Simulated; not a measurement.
ZrSiO4, pressure series

The reference is ZrSiO4 (space group I4_1/amd, No. 141; a = 6.6776 Å, c = 6.0239 Å).

Cell and atoms are relaxed at each pressure.

Levels (PAW, earlier PAW set): PBE (420 eV, no spin-orbit coupling); r2SCAN (500 eV, no spin-orbit coupling).

The base cell above is that of PBE; each level relaxes its own structures.

| case | lattice parameter a, PBE | lattice parameter a, r2SCAN |
|---|---|---|
| pressure −2 GPa | 6.705 Å | 6.647 Å |
| pressure −1 GPa | 6.691 Å | ? |
| pressure 1.8 GPa | 6.654 Å | 6.603 Å |
| pressure 4.2 GPa | 6.625 Å | ? |
| pressure 9 GPa | 6.573 Å | ? |
| pressure 18 GPa | 6.490 Å | 6.454 Å |
| pressure 30 GPa | 6.400 Å | 6.370 Å |
| pressure 45 GPa | 6.308 Å | 6.284 Å |
| pressure 60 GPa | 6.231 Å | ? |

Q: Complete the table.

A: 
- pressure −1 GPa, lattice parameter a, r2SCAN: 6.635 Å
- pressure 4.2 GPa, lattice parameter a, r2SCAN: 6.577 Å
- pressure 9 GPa, lattice parameter a, r2SCAN: 6.530 Å
- pressure 60 GPa, lattice parameter a, r2SCAN: 6.210 Å

PBE lies above r2SCAN in every row, by 0.020 Å to 0.058 Å. They put the cases in the same order.

Load acts through the strain it causes; cell and atoms are relaxed under it. Whether these cells are dynamically stable was not tested. No other phases were tried under pressure.
